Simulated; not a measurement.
# Brucite Mg(OH)2 (model structure)

Method: r²SCAN (PAW).

Cell: relaxed at this level.

```
Property                        Result
-------------------------  -----------
interlayer binding energy  21.6 meV/Å²
layer repeat distance          4.677 Å
gap between the layers         0.683 Å
```

Static lattice: no zero-point or thermal effects.

A model structure was made by putting elements into a prototype or built by hand; here it ended with the formula and space group of a phase in our tables.
